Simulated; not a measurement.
Base system: TlBr in the CsCl type structure (space group Pm-3m, No. 221).

```yaml
crystal:
  lattice:
    - [3.91453, 0.00000, 0.00000]
    - [0.00000, 3.91453, 0.00000]
    - [0.00000, 0.00000, 3.91453]
  atoms:
    - { symbol: Tl, position: [0.00000, 0.00000, 0.00000] }
    - { symbol: Br, position: [0.50000, 0.50000, 0.50000] }
```

Cartesian axes are those of the cell as printed.

Computed with PBEsol, PAW, 420 eV (spin-orbit coupling left out).

Now apply this change: the cell is stretched by 0.50 % along z with no lateral relaxation, atoms relaxed at fixed cell.

Problem. How does this affect the stress?

Solution. The stress (xx, yy, zz, yz, xz, xy; compression positive) comes out as (-0.10, -0.10, -0.22, 0.00, 0.00, 0.00) GPa.

The cells carry an imposed strain or load. No phonon test of stability was made.
